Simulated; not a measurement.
## Pressure series in InP

Base system: InP in the wurtzite structure (space group P6_3mc, No. 186; a = 4.1487 Å, c = 6.8100 Å; a model cell, its experimental status unchecked).

Cell and atoms are relaxed at each pressure.

All numbers come from an electronic-structure code, PBEsol, PAW, cutoff 420 eV, spin-orbit coupling left out.

Two rows of this table had their results exchanged by mistake.

```tsv
pressure	volume per atom (Å³)	shortest distance (Å)	band gap
pressure −2 GPa	26.21	2.570	0.46 eV
pressure −1 GPa	25.78	2.556	0.55 eV
pressure 0.9 GPa	25.05	2.532	0.71 eV
pressure 2.1 GPa	24.64	2.518	0.79 eV
pressure 4.5 GPa	23.92	2.494	0.95 eV
pressure 9 GPa	22.82	2.456	1.20 eV
pressure 15 GPa	19.67	2.335	1.35 eV
pressure 22.5 GPa	20.56	2.373	1.42 eV
pressure 30 GPa	21.68	2.414	1.45 eV
```

Which two?

The rows for pressure 15 GPa and pressure 30 GPa: the volume has to fall steadily with pressure, so 21.68 Å³ belongs to pressure 15 GPa and 19.67 Å³ to pressure 30 GPa.

Load acts through the strain it causes; cell and atoms are relaxed under it. No phonon test of stability was made. Competing high-pressure phases were not computed. This is not the structure that InP has at room temperature and ambient pressure.
